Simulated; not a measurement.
InP (I-4m2), the program with PBE with spin-orbit coupling, rigid bands: Condition of this run: uniaxial stress along [001] of 1 GPa (compression positive) (the target of the relaxation). band gap 0.61 eV, N_c = 3.86e17 cm⁻³ and N_v = 7.36e18 cm⁻³ at 300 K, conductivity masses along z (a = (0.00, 2.96, 2.89) Å; b = (2.96, 0.00, 2.89) Å; c = (2.96, 2.96, 0.00) Å) of 0.0618 mₑ (electrons) and 0.306 mₑ (holes). Take k_BT = 0.02585 eV.

A film of it is 8 nm thick, with its normal along the direction named. Estimate the confinement energies in an infinite well.

ħ²π²/(2m t²) = 0.376 eV·nm²/(m/mₑ × t²) gives 95.1 meV for electrons and 19.2 meV for holes, so the gap would widen to about 0.72 eV. Finite barriers and nonparabolic bands lower this, and the hole mass is a thermal average over valence bands that the stress splits. The true hole levels follow from each band's own edge and its mass along the normal, and the topmost band is light along z.

Find the intrinsic carrier density and the intrinsic Fermi level.

n_i = √(N_c N_v) exp(−E_g/2k_BT) = 1.69e18 × exp(−11.80) = 1.3e13 cm⁻³. The level lies (k_BT/2) ln(N_v/N_c) = 38 meV from mid-gap (positive towards the conduction band). Each 0.1 eV added to the gap lowers n_i by a factor of 6.9.

What thermal injection velocity √(2k_BT/πm) limits a ballistic channel along the direction named?

2.16e7 cm/s for electrons and 9.73e6 cm/s for holes, a ratio of √(m_h/m_e) = 2.23, for dilute carriers.

Rigid, parabolic bands with the computed gap, which PBE puts well below the real one, so the real n_i is far lower; masses take one relaxation time for all states. Geometry: cell and atoms relaxed with PBEsol.
